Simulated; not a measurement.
Take CdSe in the zinc blende structure (space group F-43m, No. 216) as the base.

```
CdSe
1.0
    0.00000     3.04079     3.04079
    3.04079     0.00000     3.04079
    3.04079     3.04079     0.00000
Cd Se
1 1
Direct
  0.00000   0.00000   0.00000
  0.25000   0.25000   0.25000
```

Cartesian axes are those of the cell as printed.

All numbers come from an electronic-structure code, PBEsol, PAW, cutoff 420 eV, no spin-orbit coupling.

Strains are applied to the cell and any free atomic positions relax; under biaxial strain the out-of-plane vector relaxes too.

One change was made to it. Results:

The band gap decreases by 0.03 eV to 0.45 eV; the energy is nearly the same.

Problem. What was done to the base?
A) biaxial strain −2.08 %, plane normal [111], relaxed out of plane
B) biaxial strain −1.67 %, plane normal [111], relaxed out of plane
C) biaxial strain −1.25 %, plane normal [111], relaxed out of plane
D) biaxial strain +0.42 %, plane normal [111], relaxed out of plane
E) biaxial strain +2.50 %, plane normal [111], relaxed out of plane

Solution. D, biaxial strain +0.42 %, plane normal [111], relaxed out of plane. For comparison, the energy relative to the base in the other runs: biaxial strain +2.50 %, plane normal [111], relaxed out of plane gives +9.2 meV/atom; biaxial strain −2.08 %, plane normal [111], relaxed out of plane gives +6.6 meV/atom; biaxial strain −1.25 %, plane normal [111], relaxed out of plane gives +2.4 meV/atom; biaxial strain −1.67 %, plane normal [111], relaxed out of plane gives +4.3 meV/atom.

No phonon test of stability was made.
